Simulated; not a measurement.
Base system: CsI in the CsCl type structure (space group Pm-3m, No. 221; a = 4.6669 Å).

(Cell as relaxed with PBE.)

Levels (PAW): PBE (420 eV, scalar-relativistic without spin-orbit coupling); r2SCAN (500 eV, no spin-orbit coupling).

Each level relaxes its own structure.

```csv
quantity,PBE,r2SCAN
volume per atom,50.82 Å³,48.99 Å³
lattice parameter a,4.667 Å,4.610 Å
band gap,3.69 eV,4.51 eV
gap character,"indirect, M → Γ","indirect, M → Γ"
electron mass,0.29 mₑ,0.29 mₑ
```

PBE's volume per atom lies 1.836 Å³ above r2SCAN's (3.7 %); PBE's lattice parameter a lies 0.057 Å above r2SCAN's (1.2 %); PBE's band gap lies 0.827 eV below r2SCAN's; the two agree on the gap character and electron mass. Neither level is exact; r2SCAN is the comparison here, not a measurement.

With I present, leaving out spin-orbit coupling can change the band edges. Effective masses come from finite differences of ±0.01 Å⁻¹. Stability against distortions was not tested.
